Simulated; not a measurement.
# BaH2, response to strain and stress

The reference is BaH2 (space group P-3m1, No. 164; a = 4.036 Å, c = 3.459 Å). Axes: x lies along a and z along c of the hexagonal cell.

Atoms relax in every strained cell; under biaxial strain the out-of-plane vector relaxes, under stress the whole cell.

The values are results of plane-wave PAW DFT at the PBE-D3(BJ) level (unnamed code 420 eV), without spin-orbit coupling, not measurements.

Candidates:
(a) biaxial strain +0.61 %, plane normal [001]
(b) biaxial strain +0.50 %, plane normal [001]
(c) 1 GPa uniaxial compression along z
(d) biaxial strain −1.49 %, plane normal [001]

Base values:

```
Item                            Result
-----------------------------  -------
Shortest interatomic distance  2.500 Å
```

Question: Order them by shortest interatomic distance, highest first.

Answer: (a) biaxial strain +0.61 %, plane normal [001] (2.533 Å), (b) biaxial strain +0.50 %, plane normal [001] (2.525 Å), (c) 1 GPa uniaxial compression along z (2.440 Å), (d) biaxial strain −1.49 %, plane normal [001] (2.421 Å)

Relaxations keep the symmetry that start and load share; stability was not tested. The base is a generated model structure; BaH2 need not exist in this form.
